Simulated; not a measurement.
V_O+Gd_Hf+Gd_Hf in metastable polar orthorhombic HfO2 (the name describes the start): one set of host and defect geometries, relaxed with PBE (the reference metals under r2SCAN are relaxed with r2SCAN), evaluated (PAW, plane waves to 420 eV, 500 eV under r2SCAN) with PBE, r2SCAN.

Cell and caveats: 96-site cell; 2×2×2 shifted k-points; start: the O(1) site; Hf 2.04 Å away; Hf 2.16 Å away; charged states image-corrected; no spin–orbit coupling; no Hubbard U; not converged in cell size; relaxed from one start, so a lower configuration may exist; flagged in the runs: a host whose relaxation on this sampling wasn't shown to rest.

| quantity | PBE | r2SCAN |
|---|---|---|
| host gap (eV) | 4.36 | ? |
| ε(0/−1) above the VBM (eV) | 2.88 | ? |
| neutral formation energy against hcp Gd, ferromagnetic, hcp Hf, O2 molecule in a box (eV) | 5.12 | ? |
| largest moment on one atom at charge 0 (μB) | 6.75 | ? |
| largest moment on one atom at charge −1 (μB) | 6.71 | ? |

Given the lower rungs, what does r2SCAN give?


- host gap (eV), r2SCAN: 4.88
- ε(0/−1) above the VBM (eV), r2SCAN: 3.20
- neutral formation energy against hcp Gd, ferromagnetic, hcp Hf, O2 molecule in a box (eV), r2SCAN: 5.70
- largest moment on one atom at charge 0 (μB), r2SCAN: 6.82
- largest moment on one atom at charge −1 (μB), r2SCAN: 6.79

The program is an electronic-structure code.
